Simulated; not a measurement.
Step 1 of the relaxation of Ta vacancy + H interstitial in bcc Ta, charge 0: positions (Å) and forces (eV/Å). Calculation: PBE, PAW (plane waves to 420 eV). 4×4×4 shifted k-points, no spin polarisation. The relaxation began from host sites. No random moves were made, so the site's symmetry is held. Other starts of this defect can end lower.

```
54
Lattice="9.9571 0.0000 0.0000 0.0000 9.9571 0.0000 0.0000 0.0000 9.9571" Properties=species:S:1:pos:R:3:forces:R:3 pbc="T T T"
Ta     1.6595     1.6595     1.6595   -0.3572   -0.2658   -0.2658
Ta     0.0000     0.0000     3.3190   -0.0253    0.0000    0.4045
Ta     1.6595     1.6595     4.9785   -0.0020    0.0268    0.0000
Ta     0.0000     0.0000     6.6381   -0.0253    0.0000   -0.4045
Ta     1.6595     1.6595     8.2976   -0.3572   -0.2658    0.2658
Ta     0.0000     3.3190     0.0000   -0.0253    0.4045    0.0000
Ta     1.6595     4.9785     1.6595   -0.0020    0.0000    0.0268
Ta     0.0000     3.3190     3.3190    0.0253   -0.0964   -0.0964
Ta     1.6595     4.9785     4.9785   -0.0557    0.0000    0.0000
Ta     0.0000     3.3190     6.6381    0.0253   -0.0964    0.0964
Ta     1.6595     4.9785     8.2976   -0.0020    0.0000   -0.0268
Ta     0.0000     6.6381     0.0000   -0.0253   -0.4045    0.0000
Ta     1.6595     8.2976     1.6595   -0.3572    0.2658   -0.2658
Ta     0.0000     6.6381     3.3190    0.0253    0.0964   -0.0964
Ta     1.6595     8.2976     4.9785   -0.0020   -0.0268    0.0000
Ta     0.0000     6.6381     6.6381    0.0253    0.0964    0.0964
Ta     1.6595     8.2976     8.2976   -0.3572    0.2658    0.2658
Ta     3.3190     0.0000     0.0000   -0.1299    0.0000    0.0000
Ta     4.9785     1.6595     1.6595    0.0847   -0.0218   -0.0218
Ta     3.3190     0.0000     3.3190   -0.0773    0.0000   -0.0340
Ta     4.9785     1.6595     4.9785    0.0130   -0.1029    0.0000
Ta     3.3190     0.0000     6.6381   -0.0773    0.0000    0.0340
Ta     4.9785     1.6595     8.2976    0.0847   -0.0218    0.0218
Ta     3.3190     3.3190     0.0000   -0.0773   -0.0340    0.0000
Ta     4.9785     4.9785     1.6595    0.0130    0.0000   -0.1029
Ta     3.3190     3.3190     3.3190   -0.0733   -0.0249   -0.0249
Ta     4.9785     4.9785     4.9785    0.0051    0.0000    0.0000
Ta     3.3190     3.3190     6.6381   -0.0733   -0.0249    0.0249
Ta     4.9785     4.9785     8.2976    0.0130    0.0000    0.1029
Ta     3.3190     6.6381     0.0000   -0.0773    0.0340    0.0000
Ta     4.9785     8.2976     1.6595    0.0847    0.0218   -0.0218
Ta     3.3190     6.6381     3.3190   -0.0733    0.0249   -0.0249
Ta     4.9785     8.2976     4.9785    0.0130    0.1029    0.0000
Ta     3.3190     6.6381     6.6381   -0.0733    0.0249    0.0249
Ta     4.9785     8.2976     8.2976    0.0847    0.0218    0.0218
Ta     6.6381     0.0000     0.0000   -0.3039    0.0000    0.0000
Ta     8.2976     1.6595     1.6595    0.1778   -0.1795   -0.1795
Ta     6.6381     0.0000     3.3190    0.1068    0.0000   -0.0638
Ta     8.2976     1.6595     4.9785   -0.0257    0.0080    0.0000
Ta     6.6381     0.0000     6.6381    0.1068    0.0000    0.0638
Ta     8.2976     1.6595     8.2976    0.1778   -0.1795    0.1795
Ta     6.6381     3.3190     0.0000    0.1068   -0.0638    0.0000
Ta     8.2976     4.9785     1.6595   -0.0257    0.0000    0.0080
Ta     6.6381     3.3190     3.3190    0.0467   -0.0480   -0.0480
Ta     8.2976     4.9785     4.9785    0.0617    0.0000    0.0000
Ta     6.6381     3.3190     6.6381    0.0467   -0.0480    0.0480
Ta     8.2976     4.9785     8.2976   -0.0257    0.0000   -0.0080
Ta     6.6381     6.6381     0.0000    0.1068    0.0638    0.0000
Ta     8.2976     8.2976     1.6595    0.1778    0.1795   -0.1795
Ta     6.6381     6.6381     3.3190    0.0467    0.0480   -0.0480
Ta     8.2976     8.2976     4.9785   -0.0257   -0.0080    0.0000
Ta     6.6381     6.6381     6.6381    0.0467    0.0480    0.0480
Ta     8.2976     8.2976     8.2976    0.1778    0.1795    0.1795
H      1.2446     0.0000     0.0000    0.8492    0.0000    0.0000
```

The cell's energy here lies 0.44 eV above the relaxed end, reached after 5 steps.
